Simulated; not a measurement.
# InAgTe2, response to strain

Consider InAgTe2 in the chalcopyrite structure (space group I-42d, No. 122; a = 6.569 Å, c = 13.003 Å). Axes: x, y, z lie along a, b, c of the conventional cell.

Strains are applied to the cell and any free atomic positions relax; under biaxial strain the out-of-plane vector relaxes too.

Levels (PAW): PBE (420 eV, no spin-orbit coupling); PBEsol (420 eV, no SOC).

The base cell above is that of PBE; each level relaxes its own structures.

Notes on the quantities. energy relative to the base: free energy F.

| case | energy relative to the base, PBE | energy relative to the base, PBEsol |
|---|---|---|
| biaxial strain −3.82 %, plane normal [001], relaxed out of plane | +13 meV/atom | +13 meV/atom |
| biaxial strain −1.49 %, plane normal [001], relaxed out of plane | +1.9 meV/atom | +1.9 meV/atom |
| biaxial strain +0.84 %, plane normal [001], relaxed out of plane | +0.6 meV/atom | +0.6 meV/atom |
| biaxial strain +2.41 %, plane normal [001], relaxed out of plane | +4.5 meV/atom | +4.7 meV/atom |
| uniaxial strain ε_xx = −5.02 % | +14 meV/atom | +15 meV/atom |
| uniaxial strain ε_xx = +1.55 % | +1.3 meV/atom | +1.4 meV/atom |
| uniaxial strain ε_yy = −5.48 % | +16 meV/atom | +18 meV/atom |
| uniaxial strain ε_yy = −0.70 % | +0.2 meV/atom | +0.3 meV/atom |
| uniaxial strain ε_yy = +0.78 % | +0.3 meV/atom | +0.3 meV/atom |
| uniaxial strain ε_zz = +0.46 % | +0.1 meV/atom | +0.1 meV/atom |
| strain tensor (xx, yy, zz, yz, xz, xy) = (−0.21, −0.37, +0.24, +0.36, +0.14, +0.44) % | +0.4 meV/atom | +0.4 meV/atom |
| tensor shear ε_xy = +2.18 % | +3.9 meV/atom | +4.0 meV/atom |

The two levels differ by at most about 1.9 meV/atom. Near ties aside, they put the cases in the same order.

A case with no gap was solved on a k-mesh chosen for an insulator, which is coarse for it. Stability against distortions was not tested. All final runs are without spin polarisation.
